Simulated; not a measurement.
## NH3 on the 1x1 (111) surface of fcc Ag, one in a 2x2 cell, started at the site 'top Ag'

These are PBE (plane waves to 420 eV, PAW) values and carry that method's errors.

Slab: 20 atoms, 7.1 Å thick at the start under the adsorbate (thin: gaps and levels are the slab's own); k 6x6x1, smearing 0.1 eV, dipole-corrected; 8 atoms held, the rest relaxed; start symmetry kept, larger cells not searched; no spin, no spin-orbit, no U, no dispersion correction. At the end it is bonded to Ag. In PBE it is, or lies within 0.03 eV of, the lowest of the starts that converged.

adsorption energy against NH3(g): -0.19 eV
work function of the top face: 2.51 eV
change of the work function: -1.93 eV
change of the step from the bottom to the top vacuum level, against the clean slab: -1.90 eV
energy released by relaxation: 0.040 eV
height of the binding atom over the mean of the host atoms within 0.3 Å of the top one: 2.553 Å
nearest host atoms of the binding atom: Ag at 2.48 Å, Ag at 3.90 Å, Ag at 3.90 Å
largest move of a host atom: 0.07 Å
cost: very roughly 12 core-minutes

A negative adsorption energy means that the adsorbate is more stable on the surface than in its reference.
